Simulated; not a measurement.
A computed series for B: response to strain and stress

The parent structure is a hypothetical form of B with the α-gallium structure, relaxed at zero pressure (space group Cmce, No. 64; a = 2.925 Å, b = 5.306 Å, c = 3.249 Å). It is not the icosahedral boron known at ambient pressure. Axes: x, y, z lie along a, b, c of the conventional cell.

Atoms relax in every strained cell; under biaxial strain the out-of-plane vector relaxes, under stress the whole cell.

Method: PBEsol, PAW, 420 eV (no spin-orbit coupling).

Candidates:
(a) isotropic strain +3.60 %
(b) isotropic strain +4.48 %
(c) strain tensor (xx, yy, zz, yz, xz, xy) = (+1.41, +1.71, +0.23, +1.15, −2.08, +0.21) %
(d) uniaxial strain ε_xx = +1.34 %
(e) tensor shear ε_xz = +0.62 %

Notes on the quantities. energy relative to the base: free energy F.

Question: Order them by energy relative to the base, lowest first.

Answer: (e) tensor shear ε_xz = +0.62 % (+1.1 meV/atom), (d) uniaxial strain ε_xx = +1.34 % (+2.0 meV/atom), (c) strain tensor (xx, yy, zz, yz, xz, xy) = (+1.41, +1.71, +0.23, +1.15, −2.08, +0.21) % (+21 meV/atom), (a) isotropic strain +3.60 % (+57 meV/atom), (b) isotropic strain +4.48 % (+86 meV/atom)

For a metal this mesh is rough: anisotropic stresses are uncertain by several tenths of a GPa, and small strain energies follow. Each relaxation kept the symmetry of its starting cell; stability was not tested. The cell may lie outside the range where this phase exists.
